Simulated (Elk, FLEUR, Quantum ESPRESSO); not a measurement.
## Code comparison for EuO (Fm-3m, 2 atoms in the cell)

Self-consistent single point.

```xyz
2
Lattice="0.0000 2.5700 2.5700 2.5700 0.0000 2.5700 2.5700 2.5700 0.0000" Properties=species:S:1:pos:R:3 pbc="T T T"
Eu     0.0000     0.0000     0.0000
O      2.5700     2.5700     2.5700
```
Moments meant for the start (each program seeds them in its own way; μB, in the order of the atoms Eu O): 7.0 0.0.

All programs got the same cell, k-point mesh and kind of occupations, and the same starting moments (in FLEUR's words: jspins = 2; fermiSmearingEnergy = 0.00073499 Htr; mesh (inpgen div1-3) = 8 8 8); potentials, basis and cutoffs are each program's usual ones.

```
code                                                                                     model  size of the net moment (μB/atom)           cutoff
----------------  ----------------------------------------------------------------------------  --------------------------------  ---------------
FLEUR                             PBE, all-electron FLAPW (FLEUR), scalar-relativistic valence                              3.49  Kmax 3.8 1/bohr
Elk               PBE, all-electron FP-LAPW, Elk's shipped species files, default APW+lo basis                              3.49          default
Quantum ESPRESSO                             PBE, SSSP 1.1.2 efficiency (PBE) pseudopotentials                              3.48            55 Ry
```

The spread over the programs that give each value: size of the net moment within 0.01 μB/atom.

The starting cell has typed, rounded lattice constants, without a prior relaxation at this level. On FLEUR's run: Spin-orbit coupling is off. With one magnetic atom in the cell only a parallel order is possible. With U or open f shells several self-consistent states can exist. The f electrons are in the valence without U or exact exchange, which can misplace them near the Fermi level. Spin-orbit terms, which matter for f shells, are left out. Values depend on the basis (sphere radii, cutoffs, local orbitals), which need not be converged.

Why do the programs differ, and what cannot be compared?

Differences of this kind can come from the potentials, where these differ, and from what each basis and cutoff leave unconverged. The zero of total energies and Fermi levels follows the potentials and each program's conventions, so they are not compared here. FLEUR and Elk treat all electrons, but the usual bases taken here (sphere radii, linearisation, local orbitals, empty states) were not tested for convergence, so the values are no reference for the others. Site moments depend on each program's spheres or projections; the total moment of the cell does not.

Left out of this page: unnamed code (with a known weakness of the program); GPAW (failed or unconverged).
